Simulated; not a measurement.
**Response to strain in Hf**

Base system: Hf in the hcp (Mg type) structure (space group P6_3/mmc, No. 194; a = 3.2039 Å, c = 5.0724 Å; relaxed with 0.1 eV smearing). Axes: x lies along a and z along c of the hexagonal cell.

Strains are applied to the cell and any free atomic positions relax; under biaxial strain the out-of-plane vector relaxes too.

Levels (PAW, earlier PAW set): PBE (420 eV, no spin-orbit coupling); r2SCAN (500 eV, no SOC).

The base cell above is that of PBE; each level relaxes its own structures.

Notes on the quantities. pressure: mean of the normal stresses, compression positive.

```tsv
case	pressure, PBE	pressure, r2SCAN
biaxial strain −4.54 %, plane normal [001], relaxed out of plane	6.7 GPa	7.5 GPa
biaxial strain −3.36 %, plane normal [001], relaxed out of plane	4.9 GPa	5.4 GPa
biaxial strain −0.48 %, plane normal [001], relaxed out of plane	0.7 GPa	0.7 GPa
isotropic strain −0.90 %	3.0 GPa	3.1 GPa
isotropic strain +2.29 %	-6.4 GPa	-6.7 GPa
uniaxial strain ε_zz = +2.00 %	-2.1 GPa	-2.1 GPa
strain tensor (xx, yy, zz, yz, xz, xy) = (+1.02, +0.63, −0.88, −0.54, +0.83, −0.35) %	-0.7 GPa	-0.8 GPa
```

The two levels differ by at most about 0.8 GPa. They put the cases in the same order.

Stability against distortions was not tested. The final runs are not spin-polarised.
